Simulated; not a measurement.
The parent structure is PtSe₂ in the CdI2 type structure (space group P-3m1, No. 164; a = 3.739 Å, c = 4.630 Å; layered).

Method: PBEsol-D3(BJ) (PAW; 420 eV plane waves; spin-orbit coupling left out).

For the base:

The In-plane lattice parameter a is 3.739 Å and the shortest interatomic distance is 2.500 Å.

Now apply this change: a free-standing slab of 3 layers (9 atoms, 3 a layer) is cut normal to the stacking axis, with 15 Å of vacuum and the in-plane cell relaxed.

What happens to the in-plane lattice parameter a, excess energy per area of both faces, shortest interatomic distance and thickness between the outermost nuclei?

The in-plane lattice parameter a falls by 0.025 Å, from 3.739 Å to 3.714 Å; the excess energy per area of both faces (slab less bulk energy over the cell's area: twice a surface energy) is 1.2 J/m² (uncertain by up to 0.1 J/m²); the shortest interatomic distance drops by 0.011 Å to 2.489 Å; the thickness between the outermost nuclei comes out as 11.97 Å.

The excess energy carries the mismatch between the slab's and the bulk's meshes. No phonon test of stability was made. The final runs are not spin-polarised.
